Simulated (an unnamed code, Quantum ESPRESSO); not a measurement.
MoP (P-6m2, 2 atoms in the cell) computed with different codes at matched settings

Self-consistent single point.

```xyz
2
Lattice="3.2348 0.0000 0.0000 -1.6174 2.8014 0.0000 0.0000 0.0000 3.1823" Properties=species:S:1:pos:R:3 pbc="T T T"
Mo     0.0000     0.0000     0.0000
P      0.0000     1.8676     1.5911
```

Shared settings, as the unnamed code writes them: kpoints.mp_grid.grid = 8 8 7; magnetization.spin_orbit = true; scf.occupations.method = fermi_dirac; scf.occupations.width = 0.0073 Ry. Potentials and cutoffs stand in the table.

| code | model | pressure (GPa) | cutoff |
|---|---|---|---|
| Quantum ESPRESSO | PBE, spin-orbit coupling, PseudoDojo fully relativistic norm-conserving (PBE) pseudopotentials | 2.26 | 80 Ry |
| unnamed code | PBE with spin-orbit coupling, default PAW files | 1.88 | default |

The spread over the programs that give each value: pressure within 0.38 GPa.

The unnamed code's pressure is given at a fixed set of plane waves, as the other plane-wave codes print theirs; with its correction for the finite basis it is 1.92 GPa.

The starting cell comes from a database of computed structures (which also holds hypothetical and non-ambient phases and stackings), without a prior relaxation at this level.

Left out of this page: ABINIT (failed or unconverged); Elk, FLEUR and SIESTA (not drawn, or without a comparable value).

Keys are those of the unnamed code.
